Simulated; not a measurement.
In a bare Li wire along [100], 9 atoms a period, spin-degenerate bands cross the Fermi level 6 times between Γ and the zone edge.

Computed with PBE (plane waves to 420 eV, PAW). Mesh 1×1×18. No spin polarisation. Periodic along z alone, with about 11 Å of vacuum beside it. An idealised model, cut from the bulk lattice. It keeps the symmetry and period of its start, so it need not be a minimum against all distortions.

Task: What are the conductance and the two-terminal resistance of a perfect, endless piece?

Result: Each crossing on the half of the zone with k > 0 has a partner at −k, so it gives one mode in each direction. Counting spin there are 12 modes, each carrying e²/h = 38.74 μS. G = 12 × 38.74 = 464.9 μS and R = 1/G = 2.15 kΩ, whatever the length. Scattering by phonons, roughness and contacts can only raise R.
